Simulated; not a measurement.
The reference is PbTiO3 (space group P4mm, No. 99; a = 3.838 Å, c = 4.785 Å). Axes: x, y, z lie along a, b, c of the conventional cell.

The values are results of PBE, spin-orbit coupling left out, earlier PAW set, not measurements.

It is then changed as follows: uniaxial strain ε_yy = −1.13 %, all other strain components held at zero; the atoms relax in the strained cell.

### Question
Predict the stress tensor and what it implies for the stiffness.

### Answer
Stress of the strained cell less that of the base (GPa, compression positive):
```
   0.94    0.00    0.00
   0.00    2.00    0.00
   0.00    0.00    0.55
```

Then −Δσ_ii/ε with ε = -0.0113 gives relaxed-ion elastic constants: C22 ≈ 177 GPa, C12 ≈ 83 GPa and C23 ≈ 48 GPa.

Whether these cells are dynamically stable was not tested. The final runs are not spin-polarised.
